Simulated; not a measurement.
The structure below was relaxed with r2SCAN+rVV10, without spin-orbit coupling.

```yaml
crystal:
  lattice:
    - [2.11777, 1.22269, 2.07763]
    - [-2.11777, 1.22269, 2.07763]
    - [0.00000, -2.44539, 2.07763]
  atoms:
    - { symbol: Pb, position: [0.50000, 0.50000, 0.50000] }
```

Find the space group and the Wyckoff positions.

Space group R-3m, hexagonal axes (No. 166); a = b = 4.236 Å, c = 6.233 Å, α = β = 90.00°, γ = 120.00°

```json
[
 {"atom": "Pb", "site": "3b", "symmetry": "-3m", "x": "0.0000", "y": "0.0000", "z": "0.5000"}
]
```

Whether these cells are dynamically stable was not tested. The cell was made from As by this change: As → Pb; the result is a model cell. Pb changed shape or symmetry markedly on relaxing and may have left the parent's structure type. This is not the structure that Pb has at room temperature and ambient pressure.
